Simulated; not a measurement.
Input and output of a self-consistent single point for Ti₃SiC₂ (P6_3/mmc, 12 atoms in the cell) (unnamed code)

Level of theory: LDA (PW92), PAW files made with PBE (plane waves; the unnamed code).

Input:

Unnamed-code input:
```yaml
# Ti3SiC2
crystal:
  lattice:
    - [3.13275200, 0.00000000, 0.00000000]
    - [-1.56637600, 2.71304300, 0.00000000]
    - [0.00000000, 0.00000000, 18.05735300]
  atoms:
    - { symbol: Ti, position: [0.66666700, 0.33333300, 0.36492000] }
    - { symbol: Ti, position: [0.33333300, 0.66666700, 0.63508000] }
    - { symbol: Ti, position: [0.33333300, 0.66666700, 0.86492000] }
    - { symbol: Ti, position: [0.66666700, 0.33333300, 0.13508000] }
    - { symbol: Ti, position: [0.00000000, 0.00000000, 0.50000000] }
    - { symbol: Ti, position: [0.00000000, 0.00000000, 0.00000000] }
    - { symbol: Si, position: [0.00000000, 0.00000000, 0.75000000] }
    - { symbol: Si, position: [0.00000000, 0.00000000, 0.25000000] }
    - { symbol: C, position: [0.33333300, 0.66666700, 0.42751000] }
    - { symbol: C, position: [0.66666700, 0.33333300, 0.57249000] }
    - { symbol: C, position: [0.66666700, 0.33333300, 0.92751000] }
    - { symbol: C, position: [0.33333300, 0.66666700, 0.07249000] }
kpoints:
  mp_grid:
    grid: [13, 13, 2]
hamiltonian:
  xc: lda
  pseudopotentials:
    paw: { folder: ./paw }
    kind: paw
scf:
  occupations:
    method: methfessel_paxton
    width: 0.05 eV
output:
  forces: true
  eigenvalues: true
  stress: true
```

The program printed (abridged):

```
WARN the atoms were moved onto the symmetric positions of the space group found under crystal.symmetry.tolerance 1.0e-5 (fractional …
WARN basis.ecutwfc = 420 eV, the default
WARN dft: RAYON_NUM_THREADS=1 ignored (pool sized by the plan → 1); use --threads N
Pseudopotentials: kind: paw
Pseudopotential: Ti, paw, valence charge 12
Pseudopotential: Si, paw, valence charge 4
Pseudopotential: C, paw, valence charge 4
Crystal: 12 atoms, lattice volume = 153.475 Å³
Basis set: ecut = 420 eV, 2989 PW (Γ)
Bands: 60, of which v1, the nominal top of the filled ones, is band 48 counted from 1 (47 counted from 0)
Symmetry: 24 space group operations
Space group: P63/mmc (ITA 194), of the structure as read, at distance tolerance 5.4e-5 Å
k-points: 42 of 338
PAW frozen core: Ti, regenerated for the run's functional, and the local potential with it
PAW frozen core: Si, regenerated for the run's functional, and the local potential with it
PAW frozen core: C, regenerated for the run's functional, and the local potential with it
Initial density: superposition of atomic densities (chi_scale 0.1, normalization cell, long waves kept (reshape's long-wave potential 0.56 eV rms))
Initial wavefunctions: pseudopotential atomic-orbital guess
Eigensolver: davidson
Functional: x = slater, c = lda
SCF iter   1: F=—  HF=-16905.935614 eV  |F-HF|=—  |Δ(HF+E_count)|=         —  Δρ=9.78e-2  dr2=2.15e1  ethr=3.10e-3  ⟨swp⟩=5.7  Hψ=8665  notcnv=0
all-band conjugate gradients solve this SCF's bands
preconditioner: auto → Kerker (q_TF=auto, 2.523 Å⁻¹)
SCF iter   2: F=—  HF=-16901.909935 eV  |F-HF|=—  |Δ(HF+E_count)|=    4.03e0  S|Δr|=    0.00e0  Δρ=2.91e-2  dr2=2.30e0  ethr=3.10e-3  ⟨swp⟩=3.0  Hψ=4562  notcnv=0  defer=243
SCF iter   3: F=—  HF=-16901.467976 eV  |F-HF|=—  |Δ(HF+E_count)|=   4.42e-1  S|Δr|=    0.00e0  Δρ=1.21e-2  dr2=4.72e-1  ethr=2.40e-3  ⟨swp⟩=2.1  Hψ=3408  notcnv=0  defer=247
SCF iter   4: F=—  HF=-16901.390968 eV  |F-HF|=—  |Δ(HF+E_count)|=   7.70e-2  S|Δr|=    0.00e0  Δρ=3.04e-3  dr2=2.41e-2  ethr=4.92e-4  ⟨swp⟩=3.1  Hψ=3828  notcnv=0  defer=247
SCF iter   5: F=—  HF=-16901.386848 eV  |F-HF|=—  |Δ(HF+E_count)|=   4.12e-3  S|Δr|=    0.00e0  Δρ=6.53e-4  dr2=3.68e-3  ethr=2.51e-5  ⟨swp⟩=2.0  Hψ=3401  notcnv=0  defer=251
SCF iter   6: F=—  HF=-16901.386486 eV  |F-HF|=—  |Δ(HF+E_count)|=   3.63e-4  S|Δr|=    0.00e0  Δρ=2.96e-4  dr2=4.45e-4  ethr=3.83e-6  ⟨swp⟩=1.9  Hψ=2403  notcnv=0  defer=251
SCF iter   7: F=—  HF=-16901.386435 eV  |F-HF|=—  |Δ(HF+E_count)|=   5.06e-5  S|Δr|=    0.00e0  Δρ=4.48e-5  dr2=7.27e-6  ethr=4.64e-7  ⟨swp⟩=2.0  Hψ=2749  notcnv=0  defer=251
SCF iter   8: F=—  HF=-16901.386253 eV  |F-HF|=—  |Δ(HF+E_count)|=   1.82e-4  S|Δr|=    0.00e0  Δρ=1.84e-5  dr2=7.12e-7  ethr=7.57e-9  ⟨swp⟩=2.1  Hψ=3318  notcnv=0  defer=251
SCF iter   9: F=-16901.386252 eV  HF=-16901.386252 eV  |F-HF|=2.83e-8  |Δ(HF+E_count)|=   1.23e-7  S|Δr|=    0.00e0  Δρ=4.45e-6  dr2=4.04e-8  ethr=1.04e-10  ⟨swp⟩=13.1  Hψ=11752  notcnv=0
SCF 1 converged in 9 iterations: F = -16901.386252 eV  dr2 = 4.04e-8
SCF converged after 9 iterations
Stability not checked (fill_not_monotonic)
Free energy (F): -16901.386252 eV
Harris-Foulkes:  -16901.386252 eV  (|F-HF|=2.83e-8)
Internal energy: -16901.384092 eV  (E = F + TS)
E sigma→0 (E₀):  -16901.385712 eV
Entropy (-TS):   -0.002161 eV (-0.180 meV/atom)
Fermi energy:    12.342225 eV
--- Per-component energies (eV) ---
  E_band       = -876.294363
  E_kinetic    = 2090.423659
  E_local      = -7419.008684  (includes V_loc(G=0)·N_el)
  E_nonlocal   = 526.626609
  E_hartree    = 3099.053448
  E_xc         = -990.786429
  E_vxc        = -1199.018300  (∫ρ·V_xc dr)
  E_paw        = -7294.013953  (= ΣΔE_a)
  E_vpaw       = -1073.430500  (= ΣTr[D̂ρ^β])
  E_aug_tail   = -0.000345  (compensation charges beyond the density's cutoff)
  E_ewald      = -6916.054092
  E_core_change = 2.375696  (= ΣΔE_core)
  E_smearing   = -0.002161  (= −TS)
  E_closure    = -0.000000  (closes the sum)
  Σ components = -16901.386252   (vs F -16901.386252, Δ=0.00e0)
--- Forces (eV/Å), atoms counted from 1 ---
  atom   1  Ti     0.00000000     0.00000000     0.78552014
  atom   2  Ti    -0.00000000    -0.00000000    -0.78552014
  atom   3  Ti     0.00000000    -0.00000000     0.78552014
  atom   4  Ti     0.00000000     0.00000000    -0.78552014
  atom   5  Ti     0.00000000    -0.00000000     0.00000000
  atom   6  Ti     0.00000000    -0.00000000    -0.00000000
  atom   7  Si     0.00000000     0.00000000     0.00000000
  atom   8  Si     0.00000000    -0.00000000    -0.00000000
  atom   9  C      0.00000000    -0.00000000    -0.12998413
  atom  10  C     -0.00000000     0.00000000     0.12998413
  atom  11  C     -0.00000000     0.00000000    -0.12998413
  atom  12  C      0.00000000    -0.00000000     0.12998413
  max |Σ_I F_I| component: 2.01e-16 eV/Å
--- Stress (GPa, compression-positive) ---
      -19.061692      -0.000000       0.000000
        0.000000     -19.061692      -0.000000
        0.000000       0.000000     -20.349177
  P = ⅓ Tr σ = -19.4909 GPa (-194.909 kbar)
  The stress holds the Pulay correction. Without it, at fixed plane waves, as pw.x and ABINIT print it: P = -19.6212 GPa
--- Band table (eV; the first three rows and the last of 42) ---
  k-point 0: bands = ["-43.9371", "-43.9369", "-43.9178", "-43.9176", "-43.8730", "-43.8730", "-20.7125", "-20.7085", "-20.5504", "-20.5426", "-20.3503", "-20.3503", "-20.3501", "-20.3501", "-20.3470", "-20.3433", "-20.3411", "-20.3411", "-20.3408", [...]
  k-point 1: bands = ["-43.9370", "-43.9370", "-43.9177", "-43.9177", "-43.8730", "-43.8730", "-20.7105", "-20.7105", "-20.5465", "-20.5465", "-20.3502", "-20.3502", "-20.3502", "-20.3502", "-20.3451", "-20.3451", "-20.3409", "-20.3409", "-20.3409", [...]
  k-point 2: bands = ["-43.9342", "-43.9341", "-43.9157", "-43.9154", "-43.8716", "-43.8715", "-20.7060", "-20.7020", "-20.5502", "-20.5427", "-20.3724", "-20.3709", "-20.3656", "-20.3648", "-20.3562", "-20.3559", "-20.3450", "-20.3447", "-20.3359", [...]
  k-point 41: bands = ["-43.8760", "-43.8760", "-43.8756", "-43.8756", "-43.8500", "-43.8500", "-20.6214", "-20.6214", "-20.6193", "-20.6193", "-20.5846", "-20.5846", "-20.5552", "-20.5552", "-20.5225", "-20.5225", "-20.5163", "-20.5163", [...]
```

The run converged in 9 iterations.

The starting cell comes from a database of computed structures (which also holds hypothetical and non-ambient phases and stackings), without a prior relaxation at this level. Its lattice was rescaled by a random factor within 2.5 % of one. Spin polarisation is off. With a pressure of about -19 GPa the cell is away from its equilibrium volume at this level. The unnamed code's pressure includes its estimate of the finite-basis (Pulay) stress.
